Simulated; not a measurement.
**Formation enthalpy of rock-salt CdSe (model structure) (like a known high-pressure phase) at several levels of theory**

No measured value is used here.

```
level (code)     value (eV/atom)
---------------  ---------------
LDA              -0.466
PBE-D4           -0.505
rVV10            -0.483
```

Each level is taken at its own relaxed cell. The program's density-functional and Hartree–Fock values are scalar-relativistic unless marked +SOC, with PAW data made under PBE.

A model structure was made by putting elements into a prototype or built by hand; it is no filed structure, need not be a known phase, and can be a saddle point held by its symmetry.

The program is an electronic-structure code.
